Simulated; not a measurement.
**Hypothetical Fddd MoSi2: pressure series**

Consider MoSi$_{2}$ (space group Fddd, No. 70; a = 4.607 Å, b = 8.057 Å, c = 8.762 Å; a hypothetical phase, not in the database extracts checked).

Cell and atoms are relaxed at each pressure.

Levels (PAW): PBE (420 eV, without spin-orbit coupling); PBEsol (420 eV, without spin-orbit coupling).

The base cell above is that of PBE; each level relaxes its own structures.

| case | volume per atom, PBE | volume per atom, PBEsol |
|---|---|---|
| pressure −2 GPa | 13.69 Å³ | 13.35 Å³ |
| pressure −1 GPa | 13.62 Å³ | [?] |
| pressure 0.3 GPa | 13.53 Å³ | [?] |
| pressure 0.7 GPa | 13.50 Å³ | [?] |
| pressure 1.5 GPa | 13.45 Å³ | 13.14 Å³ |
| pressure 3 GPa | 13.36 Å³ | 13.05 Å³ |
| pressure 5 GPa | 13.23 Å³ | 12.94 Å³ |
| pressure 7.5 GPa | 13.09 Å³ | [?] |
| pressure 10 GPa | 12.95 Å³ | 12.68 Å³ |

### Question
Complete the table.

### Answer

- pressure −1 GPa, volume per atom, PBEsol: 13.29 Å³
- pressure 0.3 GPa, volume per atom, PBEsol: 13.21 Å³
- pressure 0.7 GPa, volume per atom, PBEsol: 13.19 Å³
- pressure 7.5 GPa, volume per atom, PBEsol: 12.81 Å³

PBE lies above PBEsol in every row, by 0.27 Å³ to 0.34 Å³. They put the cases in the same order.

Load acts through the strain it causes; cell and atoms are relaxed under it. No phonon test of stability was made. Competing high-pressure phases were not computed. The final runs are not spin-polarised.
